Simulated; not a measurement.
The starting structures come from a database of crystals and need not be the phases stable at ambient conditions.

## Evanescent states of Sr(H2N)2 (I4_1/amd, 14 atoms a cell, 11.7 Å³ an atom) along the normal of (100)

Level of theory: PBEsol (plane waves, PAW).

No gap correction and no spin-orbit coupling; mid-gap is the computed energy nearest the middle.

Energies count from the valence-band top; κ is the least over a 6×4 mesh across the current.

| E (eV) | κ (1/Å) | where |
|---|---|---|
| 0.06 | 0.084 | Γ |
| 0.18 | 0.141 | Γ |
| 0.30 | 0.177 | Γ |
| 0.42 | 0.204 | Γ |
| 0.54 | 0.221 | Γ |
| 0.66 | 0.231 | Γ |
| 0.78 | 0.239 | Γ |
| 0.90 | 0.245 | Γ |
| 1.02 | 0.248 | Γ |
| 1.14 | 0.250 | Γ |
| 1.26 | 0.249 | Γ |
| 1.38 | 0.246 | Γ |
| 1.50 | 0.240 | Γ |
| 1.62 | 0.230 | Γ |
| 1.74 | 0.218 | Γ |
| 1.86 | 0.200 | Γ |
| 1.98 | 0.176 | Γ |
| 2.10 | 0.142 | Γ |
| 2.22 | 0.089 | Γ |

### Question
How thick must the barrier be to attenuate the transmission by 10^6 when the electrodes' Fermi level lies at 0.66 eV, and what attenuation does that film give at 2.10 eV?

### Answer
d = 6 ln 10 / (2 × 0.231) = 29.9 Å. At 2.10 eV it gives 6 × 0.142/0.231 = 3.7 decades.
